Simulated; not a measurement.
## A computed series for TaSi2: response to strain

Base system: TaSi2 (space group P6_222, No. 180; a = 4.803 Å, c = 6.603 Å). Axes: x lies along a and z along c of the hexagonal cell.

Strains are applied to the cell and any free atomic positions relax; under biaxial strain the out-of-plane vector relaxes too; under stress the whole cell relaxes.

Computed with PBE (plane waves to 420 eV, PAW, no spin-orbit coupling).

Notes on the quantities. pressure: mean of the normal stresses, compression positive.

```csv
change,pressure,volume per atom,space group
base,0.0 GPa,14.66 Å³,P6_222 (No. 180)
"biaxial strain −0.38 %, plane normal [001], relaxed out of plane",1.0 GPa,14.57 Å³,P6_222 (No. 180)
"biaxial strain +1.56 %, plane normal [001], relaxed out of plane",-3.8 GPa,15.03 Å³,P6_222 (No. 180)
"biaxial strain +3.59 %, plane normal [001], relaxed out of plane",-7.9 GPa,15.52 Å³,P6_222 (No. 180)
isotropic strain +2.90 %,-13.2 GPa,15.97 Å³,P6_222 (No. 180)
isotropic strain +5.10 %,-19.9 GPa,17.02 Å³,P6_222 (No. 180)
tensor shear ε_xz = −1.78 %,0.2 GPa,14.65 Å³,C2 (No. 5)
"uniaxial stress, 2 GPa compression along x",–,14.60 Å³,C222 (No. 21)
```

Without a gap, meshes like the base's 11×11×7 leave anisotropic stresses uncertain by several tenths of a GPa, and small strain energies with them. Stability under load was not tested beyond the relaxation. All final runs are without spin polarisation. An odd electron count without spin: TaSi2.

The program is a code for electronic structure.
